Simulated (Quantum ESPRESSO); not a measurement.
# Several settings converged on a (001) slab of Ru (cut from a parent of space group no. 194; 4 atoms in the cell)

```
CELL_PARAMETERS angstrom
      2.70187     0.00000     0.00000
     -1.35093     2.33989     0.00000
      0.00000     0.00000    20.40070
ATOMIC_POSITIONS crystal
  Ru 0.66667 0.33333 0.34313
  Ru 0.33333 0.66667 0.44771
  Ru 0.66667 0.33333 0.55229
  Ru 0.33333 0.66667 0.65687
```

Base method: PBE, SSSP 1.1.2 efficiency (PBE) pseudopotentials (plane waves; Quantum ESPRESSO 7.5).

Base settings: ecutwfc = 60 Ry; occupations = smearing; smearing = fermi-dirac; degauss = 0.0073499 Ry; mixing_mode = local-TF; potentials = {Ru: Ru_ONCV_PBE-1.0.oncvpsp.upf}; K_POINTS = automatic 6 6 1 0 0 0; conv_thr = 1e-10 Ry; mixing_beta = 0.3.

The count of work is k-points × plane waves × bands × iterations; it is no time. Core times come from one kind of shared machine, to one figure; runs under 30 s give none.

**The vacuum**

The mesh stays at the base's, so the ladder's end is converged at best in this setting alone.

Only quantities that move along the ladder and can be compared are tabulated.

```csv
vacuum between outermost atoms (Å),free energy less the last step's (meV/atom),largest difference of a force vector from the last step's (eV/Å),count of work / last,core time / last (rough)
3.0,-313.50,1.489,0.080,–
5.0,-2.11,0.022,0.17,0.2
7.0,1.05,0.006,0.21,0.2
10.0,0.21,0.001,0.20,0.2
14.0,0.05,0.001,0.39,0.4
30.0,0.00,0.000,1.0,1
```

Smallest vacuum between outermost atoms (Å) that holds the forces within 0.01 eV/Å of the last step, with all finer ones: 7.0, at 0.21 of the last step's count of work and about 0.2 of the last step's time; the step before is off by 0.022 eV/Å.

Smallest vacuum between outermost atoms (Å) that holds the free energy within 0.5 meV/atom of the last step, with all finer ones: 10.0, at 0.20 of the last step's count of work and about 0.2 of the last step's time; the step before is off by 1.0 meV/atom.

**The k-point mesh**

Only quantities that move along the ladder and can be compared are tabulated.

```tsv
K_POINTS	free energy less the last step's (meV/atom)	largest difference of a force vector from the last step's (eV/Å)	count of work / last	core time / last (rough)
automatic 3 3 1 0 0 0	649.57	0.820	0.044	0.09
automatic 5 5 1 0 0 0	-60.83	0.183	0.076	0.1
automatic 6 6 1 0 0 0	11.91	0.187	0.11	0.1
automatic 9 9 1 0 0 0	-0.40	0.143	0.18	0.2
automatic 12 12 1 0 0 0	-1.52	0.037	0.29	0.2
automatic 26 26 1 0 0 0	0.00	0.000	1.0	1
```

Coarsest K_POINTS that holds the free energy within 5 meV/atom of the last step, with all finer ones: automatic 9 9 1 0 0 0, at 0.18 of the last step's count of work and about 0.2 of the last step's time; the step before is off by 12 meV/atom.

Coarsest K_POINTS that holds the forces within 0.02 eV/Å: not settled: the last two steps still differ by 0.037 eV/Å, over half the tolerance, so the ladder does not show it.

**The plane-wave cutoff**

The mesh stays at the base's, so the ladder's end is converged at best in this setting alone.

Only quantities that move along the ladder and can be compared are tabulated.

```tsv
ecutwfc	free energy less the last step's (meV/atom)	largest difference of a force vector from the last step's (eV/Å)	count of work / last	core time / last (rough)
30 Ry	65.44	0.008	0.14	0.2
42 Ry	5.92	0.001	0.21	0.3
60 Ry	2.25	0.001	0.36	0.3
72 Ry	0.12	0.000	0.50	0.5
120 Ry	0.00	0.000	1.0	1
```

Coarsest ecutwfc that holds the free energy within 1 meV/atom of the last step, with all finer ones: 72 Ry; the step before is off by 2.2 meV/atom.

Coarsest ecutwfc that holds the forces within 0.005 eV/Å of the last step, with all finer ones: 42 Ry, at 0.21 of the last step's count of work and about 0.3 of the last step's time; the step before is off by 0.008 eV/Å.

On the base run: the starting cell has typed, rounded lattice constants, without a prior relaxation at this level. The slab is cut from that crystal, and its faces are unrelaxed. Its lattice was rescaled by up to half a per cent. Spin polarisation is off. Without a gap this mesh is coarse (it stands for a supercell whose shortest in-plane vector is 16 Å).
